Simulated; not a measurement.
Base system: CsSnI₃ in the cubic perovskite structure (space group Pm-3m, No. 221; a = 6.271 Å). Axes: x, y, z lie along the cube axes.

Calculations: DFT with PBE, PAW potentials and a 420 eV plane-wave cutoff, spin-orbit coupling left out.

For the base:

```
Item         Value
--------  --------
Pressure  1.1 kbar
```

Perturbation: uniaxial strain ε_zz = +1.20 %, all other strain components held at zero; the atoms relax in the strained cell.

Q: Predict the new pressure and energy relative to the base.

A: The pressure (mean of the normal stresses, compression positive) shrinks by 1.8 kbar, from 1.1 kbar to -0.7 kbar; the energy goes up by 0.4 meV/atom.

No phonon test of stability was made. Many cubic perovskites are stable only at high temperature; tilts and polar distortions were not tested.
